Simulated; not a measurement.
A bare Re wire along [11-20], 9 atoms a period, relaxed period 2.682 Å, atoms relaxed at each strain.

```json
[
 {"strain": "-0.015", "energy (meV a period)": "+58.6", "axial force (nN)": "-4.75"},
 {"strain": "+0.015", "energy (meV a period)": "+50.5", "axial force (nN)": "+3.76"}
]
```

Method: PBE (plane waves to 420 eV, PAW). Mesh 1×1×22. No spin polarisation, so a magnetic state wasn't tested. Isolated but for its images some 11 Å away. An idealised model, cut from the bulk lattice. Symmetry and one short period hold its shape; lower forms weren't sought. Values not marked SOC lack spin–orbit coupling. Buckling under compression is shut out by symmetry and the short period. Energies are free energies at a Fermi–Dirac width of 0.05 eV, from the unstrained cell.

Largest distance between nuclei across the axis 6.3 Å.

Question: Work out the axial stiffness dF/dε in two ways, and what it means for a modulus.

Answer: From the forces: (+3.76 − (-4.75))/0.030 = 284 nN. From the energies: (E₊ + E₋)/(ε² c) = 0.1091 eV/(0.015² × 2.682 Å) = 180.8 eV/Å = 290 nN. The two agree to within 3 %. A modulus needs an area, which is a convention at this size: a disc as wide as the nuclei (6.3 Å) gives 911 GPa, one 2.5 Å wider 467 GPa.
